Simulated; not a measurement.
The starting structures come from a database of crystals and need not be the phases stable at ambient conditions.

 Where the default PAW files enter, the runs use the earlier of the program's two default sets.

Consider the following.

```yaml
crystal:
  lattice:
    - [4.22178, 0.00000, 0.00000]
    - [1.57213, 3.93090, 0.00000]
    - [0.00000, 0.00000, 7.40480]
  atoms:
    - { symbol: Ag, position: [0.88611, 0.89597, 0.25000] }
    - { symbol: Ag, position: [0.11389, 0.10403, 0.75000] }
    - { symbol: Ag, position: [0.50000, 0.50000, 0.00000] }
    - { symbol: Ag, position: [0.50000, 0.50000, 0.50000] }
    - { symbol: S, position: [0.27249, 0.28478, 0.25000] }
    - { symbol: S, position: [0.72751, 0.71522, 0.75000] }
```

Space group of this cell: P2_1/m. The cell is taken as given; by PBEsol its mean pressure is -3.1 GPa.

Level of theory: PBEsol (plane waves, PAW).

The current runs along the normal of the first two printed vectors; no spin-orbit coupling. Scaled by the factor s: the length along the current (ions clamped). Meshes 8×8×4 and 8×8 across the current in all rows.

```
s     mean pressure (GPa)  band gap (eV)
----  -------------------  -------------
0.97                 -1.1           0.99
1.00                 -3.1           1.10
1.03                 -4.7              ?
```

### Question
Take the slope of the band gap against ln s from the two given rows, extrapolate to s = 1.03, and say what the run there gives.

### Answer
Slope = (0.99 − 1.10) / ln 0.97 = 3.61 eV. The line gives 1.10 + (3.61) × ln 1.03 = 1.21 eV. The run gives 1.20 eV, which is on the line within the rounding of the printed gaps; that rounding also limits the slope's digits.
